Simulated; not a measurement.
**Si: biaxial strain +0.56 %, plane normal [001], relaxed out of plane**

The parent structure is Si (space group Ia-3, No. 206; a = 6.659 Å). Axes: x, y, z lie along the cube axes.

One thing is altered: biaxial strain +0.56 %, plane normal [001], relaxed out of plane (Cartesian); in-plane vectors clamped, the third vector and the atoms free.

All numbers come from PBE (PAW, without spin-orbit coupling). k-mesh 10×10×10 (Γ-centred); smearing 0.05 eV (Fermi–Dirac).

The volume per atom grows by 0.16 Å³ (18.45 Å³ → 18.61 Å³) and the space group goes from Ia-3 (No. 206) to Ibca (No. 73). The shortest interatomic distance is nearly the same (2.341 Å against 2.342 Å) and the energy rises by 0.7 meV/atom. The pressure (mean of the normal stresses, compression positive) goes from zero to -0.7 GPa and the band gap is still zero. The out-of-plane strain amounts to -0.27 % (rough) and the mean in-plane stress (compression positive) is -1.0 GPa (rough).

Without a gap, meshes like the base's 10×10×10 leave anisotropic stresses uncertain by several tenths of a GPa, and small strain energies with them. Whether these cells are dynamically stable was not tested. This is not the structure that Si has at room temperature and ambient pressure. The zero or small gap of Si can change with the level of theory.
